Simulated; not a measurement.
Model: alpha-Al2O3(0001), fully hydroxylated, (sqrt3 x sqrt3)R30 cell, 3 oxygen layers, lowest OH layer fixed; cell 8.3 x 8.3 Å at 120°; about 4 Å thick over the host's atoms, 18 atoms held. Method: PBE-D3(BJ) (plane waves to 420 eV, PAW). Sampling: 1x1x1 k points. The slab states were run without spin polarisation. No Hubbard U. A thicker slab, a larger cell or a denser mesh can move such energies by a tenth of an eV or more. Energies are static: no zero-point or thermal part. Each state was relaxed from one prepared geometry.

End state of this step: the surface fragment of MoF6 exchanges a second ligand with a neighbouring O-H group. Atoms near the product:

```
atom     x (Å)   y (Å)  z (Å)
------  ------  ------  -----
O(0)     0.735   1.293  6.149
O(1)    -2.291   2.977  6.448
O(3)     3.056   0.391  7.032
O(5)    -1.594   0.104  6.185
O(8)     0.704  -1.332  6.190
Al(12)  -0.064   0.027  5.023
H(48)    0.616   1.233  7.110
H(49)   -0.963   1.223  8.866
H(53)   -1.348   0.213  7.121
H(56)    0.531  -1.217  7.136
Mo(a0)  -3.202   3.542  8.137
F(a1)   -0.288   0.547  8.618
F(a2)   -3.769   4.255  9.763
F(a3)   -1.721   4.719  8.478
F(a4)   -4.543   2.277  8.406
F(a5)   -2.047   2.153  8.966
```

What energy does it take to move HF into the gas, one a cell, with the surface relaxed behind it, and what are its closest contacts before it leaves?

0.33 eV. Its closest contacts to the rest of the cell: H(49)...F(a5) 1.43 Å, F(a1)...H(53) 1.87 Å, F(a1)...H(48) 1.89 Å.
